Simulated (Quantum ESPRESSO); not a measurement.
## Quick settings and what they miss: KBr (Fm-3m, 2 atoms in the cell)

Self-consistent single point.

```xyz
2
Lattice="0.0000 3.3341 3.3341 3.3341 0.0000 3.3341 3.3341 3.3341 0.0000" Properties=species:S:1:pos:R:3 pbc="T T T"
K      0.0000     0.0000     0.0000
Br     3.3341     3.3341     3.3341
```

Level of theory: PBE, GBRV 1.5 ultrasoft (PBE) pseudopotentials (plane waves; Quantum ESPRESSO).

Base settings: ecutwfc = 40 Ry; ecutrho = 200 Ry; occupations = smearing; smearing = gauss; degauss = 0.0036749 Ry; potentials = {K: k_pbe_v1.4.uspp.F.UPF, Br: br_pbe_v1.4.uspp.F.UPF}; K_POINTS = automatic 6 6 6 0 0 0; conv_thr = 1e-10 Ry; mixing_beta = 0.5.

Tight run (finer mesh or higher cutoff; not a proven limit): ecutwfc: 40 Ry → 56 Ry; ecutrho: 200 Ry → 280 Ry; conv_thr: 1e-10 Ry → 7.3e-11 Ry; K_POINTS: automatic 6 6 6 0 0 0 → automatic 9 9 9 0 0 0. It gave top of the valence band (on the code's own zero) 0.89 eV; gap on the k-point mesh 4.35 eV; pressure 0.20 GPa.

Quick runs, as changes from the base:
- A: the base itself
- B: ecutwfc: 40 Ry → 24 Ry; ecutrho: 200 Ry → 120 Ry; degauss: 0.0036749 Ry → 0.036749 Ry; K_POINTS: automatic 6 6 6 0 0 0 → automatic 1 1 1 0 0 0
- C: ecutwfc: 40 Ry → 32 Ry; ecutrho: 200 Ry → 160 Ry; degauss: 0.0036749 Ry → 0.0099958 Ry; conv_thr: 1e-10 Ry → 7.3e-05 Ry; K_POINTS: automatic 6 6 6 0 0 0 → automatic 6 6 6 1 1 1
- D: ecutwfc: 40 Ry → 24 Ry; ecutrho: 200 Ry → 120 Ry; smearing: gauss → cold; degauss: 0.0036749 Ry → 0.0099958 Ry; K_POINTS: automatic 6 6 6 0 0 0 → automatic 3 3 3 1 1 1
- E: ecutwfc: 40 Ry → 20 Ry; ecutrho: 200 Ry → 100 Ry; smearing: gauss → fd; degauss: 0.0036749 Ry → 0.0099958 Ry; K_POINTS: automatic 6 6 6 0 0 0 → automatic 2 2 2 0 0 0
- F: K_POINTS: automatic 6 6 6 0 0 0 → automatic 4 4 4 0 0 0

Dashes: gap of B, left out as unsure on this mesh or at this smearing.

Gaps are read on each run's own mesh, which may miss the band edges.

The count of work is k-points × plane waves × bands × iterations; it is no time. F has half of A's k-points (8 against 16) but happened to take twice the iterations (26 against 13), so its count is no lower; per iteration it is half of A's.

The starting cell comes from a database of computed structures (which also holds hypothetical and non-ambient phases and stackings), without a prior relaxation at this level. Its lattice was rescaled by a random factor within 2.5 % of one.

```csv
run,energy less tight (meV/atom),pressure less tight (GPa),gap on the mesh less tight (eV),count of work / tight
A,16.1,-0.52,-0.001,0.22
B,1790.1,10.19,–,0.0048
C,98.1,-1.42,0.199,0.17
D,255.1,-1.22,0.720,0.075
E,374.6,-0.55,-0.031,0.012
F,16.3,-0.52,-0.001,0.22
```

Among the runs at the tight run's level, the energy misses run from 16.1 to 1790.1 meV/atom.

Left out of this page: 1 run of the series outside the window shown, repeating another row's setting, or not comparable.
